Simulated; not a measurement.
Structure of alpha cristobalite, O vacancy (periodic cell): The frame is taken from a snapshot of dynamics held at 150 K (mean kinetic temperature of the stretch 156 K), run with the CHGNet potential and a short-range wall. The name is that of the starting crystal, which the dynamics can distort; the cell is held at a set size, which can lie a per cent or two off the relaxed lattice, and any defect was built in by hand and is neutral. The stretch lasted under a few ps.

```yaml
crystal:
  lattice:
    - [10.23796, 0.00000, 0.00000]
    - [0.00000, 15.35694, 0.00000]
    - [0.00000, 0.00000, 14.29796]
  atoms:
    - { symbol: Si, position: [0.39521, 0.07458, 0.37560] }
    - { symbol: Si, position: [0.10000, 0.25566, 0.12627] }
    - { symbol: Si, position: [0.35812, 0.23359, 0.24172] }
    - { symbol: Si, position: [0.14937, 0.09043, 0.00184] }
    - { symbol: O, position: [0.28160, 0.10355, 0.44601] }
    - { symbol: O, position: [0.40261, 0.14141, 0.28502] }
    - { symbol: O, position: [0.20749, 0.22969, 0.20997] }
    - { symbol: O, position: [0.37825, 0.30539, 0.32053] }
    - { symbol: O, position: [0.15251, 0.01735, 0.08001] }
    - { symbol: O, position: [0.03612, 0.06499, 0.42476] }
    - { symbol: O, position: [0.11620, 0.18233, 0.04721] }
    - { symbol: O, position: [0.45355, 0.25868, 0.15536] }
    - { symbol: Si, position: [0.39570, 0.06369, 0.87053] }
    - { symbol: Si, position: [0.10084, 0.25640, 0.62701] }
    - { symbol: Si, position: [0.36086, 0.24344, 0.75171] }
    - { symbol: Si, position: [0.14447, 0.09069, 0.50167] }
    - { symbol: O, position: [0.29094, 0.09285, 0.94989] }
    - { symbol: O, position: [0.39349, 0.14478, 0.79231] }
    - { symbol: O, position: [0.21339, 0.24100, 0.70532] }
    - { symbol: O, position: [0.35819, 0.31446, 0.83467] }
    - { symbol: O, position: [0.15524, 0.01263, 0.57846] }
    - { symbol: O, position: [0.04021, 0.06806, 0.92430] }
    - { symbol: O, position: [0.10996, 0.18084, 0.54820] }
    - { symbol: O, position: [0.45894, 0.26824, 0.66814] }
    - { symbol: Si, position: [0.39399, 0.39947, 0.37390] }
    - { symbol: Si, position: [0.10605, 0.59739, 0.11918] }
    - { symbol: Si, position: [0.35222, 0.56969, 0.24895] }
    - { symbol: Si, position: [0.15195, 0.42425, 0.00502] }
    - { symbol: O, position: [0.28486, 0.40282, 0.45888] }
    - { symbol: O, position: [0.37252, 0.47557, 0.29641] }
    - { symbol: O, position: [0.20637, 0.57711, 0.20482] }
    - { symbol: O, position: [0.37140, 0.64432, 0.32788] }
    - { symbol: O, position: [0.13761, 0.35211, 0.08761] }
    - { symbol: O, position: [0.03569, 0.41291, 0.41306] }
    - { symbol: O, position: [0.11910, 0.52029, 0.04464] }
    - { symbol: O, position: [0.45690, 0.58758, 0.16277] }
    - { symbol: Si, position: [0.40424, 0.40323, 0.88273] }
    - { symbol: Si, position: [0.12457, 0.59018, 0.62272] }
    - { symbol: Si, position: [0.36263, 0.57609, 0.75661] }
    - { symbol: Si, position: [0.14062, 0.42076, 0.49907] }
    - { symbol: O, position: [0.30063, 0.41757, 0.96857] }
    - { symbol: O, position: [0.39344, 0.48405, 0.81032] }
    - { symbol: O, position: [0.23320, 0.56448, 0.69898] }
    - { symbol: O, position: [0.33668, 0.65036, 0.83963] }
    - { symbol: O, position: [0.11094, 0.35232, 0.58229] }
    - { symbol: O, position: [0.04799, 0.40320, 0.92330] }
    - { symbol: O, position: [0.12888, 0.51992, 0.53955] }
    - { symbol: O, position: [0.48079, 0.60457, 0.68729] }
    - { symbol: Si, position: [0.39680, 0.74315, 0.36422] }
    - { symbol: Si, position: [0.09985, 0.93048, 0.12870] }
    - { symbol: Si, position: [0.35599, 0.91323, 0.24689] }
    - { symbol: Si, position: [0.14000, 0.76737, 0.99418] }
    - { symbol: O, position: [0.28478, 0.76190, 0.44458] }
    - { symbol: O, position: [0.39429, 0.81400, 0.28125] }
    - { symbol: O, position: [0.20909, 0.90959, 0.21038] }
    - { symbol: O, position: [0.36601, 0.97794, 0.33506] }
    - { symbol: O, position: [0.14700, 0.68653, 0.06348] }
    - { symbol: O, position: [0.03524, 0.71857, 0.41676] }
    - { symbol: O, position: [0.10037, 0.85453, 0.05137] }
    - { symbol: O, position: [0.45975, 0.93882, 0.16227] }
    - { symbol: Si, position: [0.38859, 0.74450, 0.87204] }
    - { symbol: Si, position: [0.09769, 0.91953, 0.61437] }
    - { symbol: Si, position: [0.34383, 0.90151, 0.74284] }
    - { symbol: Si, position: [0.14126, 0.75416, 0.49008] }
    - { symbol: O, position: [0.28092, 0.78254, 0.94456] }
    - { symbol: O, position: [0.40026, 0.80976, 0.78409] }
    - { symbol: O, position: [0.19775, 0.88921, 0.69720] }
    - { symbol: O, position: [0.33090, 0.97865, 0.82065] }
    - { symbol: O, position: [0.14216, 0.68735, 0.58314] }
    - { symbol: O, position: [0.02607, 0.74881, 0.91723] }
    - { symbol: O, position: [0.10157, 0.85092, 0.52986] }
    - { symbol: O, position: [0.45468, 0.92956, 0.66765] }
    - { symbol: Si, position: [0.89115, 0.07205, 0.37720] }
    - { symbol: Si, position: [0.60547, 0.26887, 0.12737] }
    - { symbol: Si, position: [0.84791, 0.23393, 0.25194] }
    - { symbol: Si, position: [0.64559, 0.09597, 0.00593] }
    - { symbol: O, position: [0.78907, 0.10207, 0.45866] }
    - { symbol: O, position: [0.88650, 0.14086, 0.29202] }
    - { symbol: O, position: [0.70455, 0.24449, 0.21087] }
    - { symbol: O, position: [0.85392, 0.30323, 0.33969] }
    - { symbol: O, position: [0.64928, 0.02537, 0.09212] }
    - { symbol: O, position: [0.53379, 0.07932, 0.43033] }
    - { symbol: O, position: [0.62282, 0.19325, 0.04909] }
    - { symbol: O, position: [0.95232, 0.26073, 0.17024] }
    - { symbol: Si, position: [0.89873, 0.06903, 0.87788] }
    - { symbol: Si, position: [0.60692, 0.26944, 0.62696] }
    - { symbol: Si, position: [0.84925, 0.23859, 0.75467] }
    - { symbol: Si, position: [0.64707, 0.10222, 0.50855] }
    - { symbol: O, position: [0.79063, 0.09588, 0.96067] }
    - { symbol: O, position: [0.87901, 0.14069, 0.79515] }
    - { symbol: O, position: [0.70540, 0.24043, 0.71260] }
    - { symbol: O, position: [0.86740, 0.30799, 0.83814] }
    - { symbol: O, position: [0.63811, 0.03208, 0.59543] }
    - { symbol: O, position: [0.62589, 0.19773, 0.54674] }
    - { symbol: O, position: [0.95715, 0.24954, 0.67114] }
    - { symbol: Si, position: [0.88779, 0.40489, 0.36899] }
    - { symbol: Si, position: [0.60463, 0.59558, 0.12620] }
    - { symbol: Si, position: [0.85331, 0.56901, 0.24471] }
    - { symbol: Si, position: [0.65073, 0.43409, 0.00339] }
    - { symbol: O, position: [0.78206, 0.43626, 0.44913] }
    - { symbol: O, position: [0.88404, 0.47211, 0.28279] }
    - { symbol: O, position: [0.70516, 0.56494, 0.20715] }
    - { symbol: O, position: [0.84705, 0.64160, 0.32642] }
    - { symbol: O, position: [0.64203, 0.36415, 0.09156] }
    - { symbol: O, position: [0.53633, 0.40520, 0.42371] }
    - { symbol: O, position: [0.61670, 0.53483, 0.03297] }
    - { symbol: O, position: [0.96424, 0.59833, 0.16810] }
    - { symbol: Si, position: [0.89966, 0.40334, 0.88130] }
    - { symbol: Si, position: [0.61741, 0.60128, 0.62682] }
    - { symbol: Si, position: [0.87313, 0.56697, 0.75146] }
    - { symbol: Si, position: [0.64193, 0.43356, 0.50217] }
    - { symbol: O, position: [0.79884, 0.42788, 0.96401] }
    - { symbol: O, position: [0.88764, 0.47019, 0.79393] }
    - { symbol: O, position: [0.73581, 0.56817, 0.69420] }
    - { symbol: O, position: [0.87002, 0.63927, 0.83760] }
    - { symbol: O, position: [0.64498, 0.36582, 0.58818] }
    - { symbol: O, position: [0.55565, 0.39674, 0.92140] }
    - { symbol: O, position: [0.60478, 0.52934, 0.54182] }
    - { symbol: O, position: [0.98625, 0.58584, 0.67932] }
    - { symbol: Si, position: [0.88910, 0.73455, 0.37133] }
    - { symbol: Si, position: [0.60948, 0.92978, 0.13079] }
    - { symbol: Si, position: [0.85577, 0.90677, 0.25672] }
    - { symbol: Si, position: [0.63676, 0.76436, 0.00421] }
    - { symbol: O, position: [0.79198, 0.77009, 0.45236] }
    - { symbol: O, position: [0.89512, 0.80927, 0.28995] }
    - { symbol: O, position: [0.70825, 0.90441, 0.21260] }
    - { symbol: O, position: [0.85550, 0.97716, 0.34307] }
    - { symbol: O, position: [0.64323, 0.69325, 0.09190] }
    - { symbol: O, position: [0.53959, 0.75013, 0.40992] }
    - { symbol: O, position: [0.61129, 0.85910, 0.04561] }
    - { symbol: O, position: [0.95183, 0.93795, 0.17284] }
    - { symbol: Si, position: [0.88191, 0.74034, 0.87412] }
    - { symbol: Si, position: [0.59983, 0.93102, 0.62591] }
    - { symbol: Si, position: [0.85322, 0.90493, 0.74609] }
    - { symbol: Si, position: [0.64054, 0.76834, 0.49361] }
    - { symbol: O, position: [0.77157, 0.75969, 0.94851] }
    - { symbol: O, position: [0.87183, 0.80668, 0.78685] }
    - { symbol: O, position: [0.70186, 0.90588, 0.71040] }
    - { symbol: O, position: [0.86897, 0.97408, 0.83409] }
    - { symbol: O, position: [0.63791, 0.69511, 0.57826] }
    - { symbol: O, position: [0.52766, 0.73834, 0.92859] }
    - { symbol: O, position: [0.61768, 0.86603, 0.53568] }
    - { symbol: O, position: [0.95314, 0.92694, 0.66176] }
```

All values below come from PBE, scalar-relativistic without spin-orbit coupling (plane waves to 420 eV, PAW). Sampling: the zone centre alone; Fermi-Dirac width 0.01 eV; collinear spin, started from moments on atoms next to the defect (it ended at a net 0.0 μB; no other start was tried, so the spin state can be metastable).

What static pressure (without the ions' kinetic part) does the frame have on this sampling and cutoff?

0.28 GPa

What forces act on the atoms?


| atom | Fx | Fy | Fz |
|---|---|---|---|
| Si1 | 0.61 | 0.90 | -0.71 |
| Si2 | 0.75 | 0.44 | 1.42 |
| Si3 | 0.16 | -0.16 | -0.22 |
| Si4 | 0.81 | 0.06 | -1.47 |
| O5 | -0.27 | 0.00 | 0.50 |
| O6 | 0.01 | -1.04 | 0.61 |
| O7 | -1.20 | 0.25 | -0.78 |
| O8 | 0.23 | 1.78 | 1.52 |
| O9 | -0.27 | -0.17 | 0.86 |
| O10 | -0.78 | 0.05 | -0.71 |
| O11 | -0.43 | 0.83 | -0.03 |
| O12 | -0.25 | 0.37 | 0.03 |
| Si13 | 1.07 | 1.85 | 0.63 |
| Si14 | 0.21 | -0.40 | 0.47 |
| Si15 | -1.22 | -1.72 | 0.07 |
| Si16 | 0.43 | -0.88 | -0.68 |
| O17 | -0.54 | 0.17 | 0.77 |
| O18 | 0.18 | 0.38 | -0.11 |
| O19 | 0.36 | 0.08 | 0.26 |
| O20 | 0.32 | -0.51 | -0.26 |
| O21 | -0.33 | 0.11 | -0.05 |
| O22 | 0.18 | -0.06 | -0.18 |
| O23 | -0.17 | 1.13 | 0.43 |
| O24 | 0.67 | 0.38 | -0.53 |
| Si25 | -0.57 | -0.91 | 0.33 |
| Si26 | 0.88 | 0.25 | 0.20 |
| Si27 | 0.14 | 0.65 | -0.85 |
| Si28 | -0.17 | -0.35 | 0.34 |
| O29 | 0.83 | 0.16 | -0.66 |
| O30 | 0.12 | -0.15 | 0.13 |
| O31 | 0.44 | 0.11 | 0.29 |
| O32 | 0.17 | 0.27 | 0.11 |
| O33 | -0.24 | -0.29 | 0.21 |
| O34 | -0.30 | -0.35 | 0.04 |
| O35 | -0.05 | -0.43 | -0.50 |
| O36 | -0.81 | -0.19 | 0.81 |
| Si37 | -0.06 | 0.93 | 0.63 |
| Si38 | -0.89 | -0.16 | 0.42 |
| Si39 | 1.27 | 0.08 | 1.69 |
| Si40 | -0.75 | 0.30 | -0.41 |
| O41 | 0.57 | 0.33 | -0.15 |
| O42 | 0.17 | 0.37 | -0.42 |
| O43 | -0.65 | -0.19 | -0.48 |
| O44 | 0.46 | -1.04 | -0.97 |
| O45 | 0.18 | 0.38 | -0.23 |
| O46 | -0.48 | -0.11 | -0.63 |
| O47 | 0.04 | -0.41 | -0.44 |
| O48 | 0.50 | 0.06 | -0.12 |
| Si49 | -1.06 | -0.22 | 0.25 |
| Si50 | 0.35 | -0.69 | 0.67 |
| Si51 | 1.27 | -0.74 | -0.43 |
| Si52 | -0.49 | 0.61 | -0.82 |
| O53 | 0.53 | -0.01 | -0.37 |
| O54 | -0.28 | 0.33 | -0.28 |
| O55 | -1.34 | 0.04 | -0.46 |
| O56 | 0.21 | 0.03 | 0.33 |
| O57 | -0.23 | -1.28 | 1.44 |
| O58 | -0.70 | 0.16 | -0.64 |
| O59 | -0.11 | -0.19 | -0.08 |
| O60 | -1.43 | -0.27 | 1.30 |
| Si61 | 0.23 | 0.13 | 1.05 |
| Si62 | 0.62 | 0.38 | 0.82 |
| Si63 | -0.24 | 0.01 | -0.24 |
| Si64 | 0.01 | -0.18 | 1.76 |
| O65 | -0.48 | 0.26 | 0.36 |
| O66 | -0.19 | 0.37 | -0.18 |
| O67 | 0.86 | -0.27 | 0.39 |
| O68 | 0.31 | -0.61 | -0.02 |
| O69 | 0.34 | 1.06 | -1.16 |
| O70 | 0.81 | 0.24 | 0.45 |
| O71 | -0.21 | -0.71 | -0.65 |
| O72 | -0.50 | 0.13 | -0.51 |
| Si73 | 0.50 | 0.93 | 1.67 |
| Si74 | -0.25 | -1.35 | -0.41 |
| Si75 | 0.89 | 1.83 | 0.23 |
| Si76 | -1.05 | -0.15 | -0.55 |
| O77 | 0.12 | -0.19 | -0.12 |
| O78 | 0.11 | -0.89 | -0.07 |
| O79 | -0.68 | -0.37 | 0.31 |
| O80 | 0.53 | 0.97 | 0.05 |
| O81 | 0.07 | 0.32 | -0.36 |
| O82 | 0.40 | -0.18 | 0.20 |
| O83 | 0.21 | -0.38 | -0.92 |
| O84 | 0.54 | -0.25 | -0.29 |
| Si85 | -1.85 | 0.83 | -0.03 |
| Si86 | 0.55 | -0.05 | 0.99 |
| Si87 | 1.57 | -1.11 | 0.05 |
| Si88 | -0.53 | -1.73 | -0.68 |
| O89 | 0.80 | -0.52 | -0.87 |
| O90 | 0.12 | 0.05 | 0.19 |
| O91 | -1.11 | 0.58 | -0.51 |
| O92 | 0.02 | 0.17 | 0.38 |
| O93 | -0.19 | -0.37 | -0.51 |
| O94 | -0.47 | 1.07 | -0.03 |
| O95 | -0.74 | 0.34 | 0.47 |
| Si96 | 0.06 | -0.69 | 1.30 |
| Si97 | 0.32 | 0.36 | -0.61 |
| Si98 | 0.49 | 0.20 | -0.11 |
| Si99 | -0.01 | -0.60 | 0.37 |
| O100 | 0.49 | -0.13 | -0.15 |
| O101 | 0.14 | 0.06 | -0.45 |
| O102 | -0.31 | -0.10 | -0.55 |
| O103 | 0.15 | 0.50 | 0.60 |
| O104 | -0.02 | 1.50 | -0.61 |
| O105 | -0.59 | -0.12 | -0.50 |
| O106 | 0.23 | -1.28 | -0.29 |
| O107 | -1.04 | 0.13 | -0.02 |
| Si108 | 0.41 | -0.12 | -0.34 |
| Si109 | -0.27 | -1.09 | 0.12 |
| Si110 | -0.99 | 0.78 | 1.12 |
| Si111 | 0.24 | 0.44 | -0.60 |
| O112 | 0.04 | 0.26 | 0.25 |
| O113 | 0.14 | -0.04 | 0.27 |
| O114 | -0.57 | 0.54 | -0.21 |
| O115 | -0.17 | -0.36 | -0.64 |
| O116 | -0.16 | -0.69 | 0.53 |
| O117 | -0.96 | 0.24 | -0.28 |
| O118 | -0.10 | 0.36 | 0.28 |
| O119 | 1.04 | 0.35 | -1.05 |
| Si120 | 0.52 | -0.03 | 0.10 |
| Si121 | -0.19 | 0.41 | -1.17 |
| Si122 | -0.59 | 0.28 | -0.05 |
| Si123 | -0.18 | -1.34 | 0.70 |
| O124 | -0.81 | -0.42 | 0.13 |
| O125 | 0.18 | 0.02 | 0.09 |
| O126 | 0.56 | -0.42 | 0.92 |
| O127 | -0.34 | -1.96 | -1.10 |
| O128 | -0.29 | 0.61 | -0.34 |
| O129 | 0.48 | -0.32 | 0.39 |
| O130 | 0.12 | 0.67 | 0.31 |
| O131 | 1.03 | 0.19 | -0.22 |
| Si132 | 0.82 | -0.96 | -1.14 |
| Si133 | 1.36 | 0.72 | -0.02 |
| Si134 | -0.71 | 0.07 | 1.05 |
| Si135 | 1.33 | 0.05 | 0.84 |
| O136 | 0.18 | 0.37 | 0.70 |
| O137 | 0.20 | 0.35 | -0.50 |
| O138 | -0.13 | 0.17 | -0.50 |
| O139 | -0.02 | -0.74 | -0.61 |
| O140 | -0.06 | 0.83 | -0.49 |
| O141 | -1.07 | -0.25 | -0.75 |
| O142 | -0.34 | -0.08 | 0.34 |
| O143 | 0.22 | 0.08 | -0.46 |
(forces in eV/Å)
